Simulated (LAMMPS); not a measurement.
One set-up with several potentials: Fe (bcc), a cell about 110 Å long along the (001) normal with half to two thirds of it melted and the whole then held at 1630 K and zero normal pressure.

Models:
- EAM-type Fe_mm.eam.fs: classical MD, pair style eam/fs, file Fe_mm.eam.fs (LAMMPS); Mendelev, Han, Srolovitz, Ackland, Sun and Asta, Phil Mag A, 83, 3977-3994 (2003)
- EAM-type VFe_mm.eam.fs: classical MD, pair style eam/fs, file VFe_mm.eam.fs (LAMMPS)
- MEAM AlSiMgCuFe.meam: classical MD, pair style meam, file AlSiMgCuFe.meam (LAMMPS); Jelinek, Groh, Horstemeyer, Houze, Kim, Wagner, Moitra and Baskes, Phys Rev B, 85, 245102 (2012)

```
potential                     speed          direction  rough cost (ms per atom and simulated ps)
----------------------  -----------  -----------------  -----------------------------------------
EAM-type Fe_mm.eam.fs    63 ± 3 m/s  the crystal grows                                   0.3 to 1
EAM-type VFe_mm.eam.fs   79 ± 3 m/s  the crystal grows                                   0.3 to 1
MEAM AlSiMgCuFe.meam    115 ± 6 m/s  the crystal grows                                    3 to 10
```

Costs are rough: whole-run CPU time with set-up and analysis, from shared machines, in bands a factor of about three wide.

Caution: in nature this polymorph isn't the stable one over the whole range of temperature at this pressure, and short runs keep a crystal in its starting form.

Uncertainties are statistical and leave out the potential's own error. Each speed comes from a single run of 24 to 42 ps, so the gap between the two EAM-type rows may be run-to-run scatter rather than a difference between the potentials.
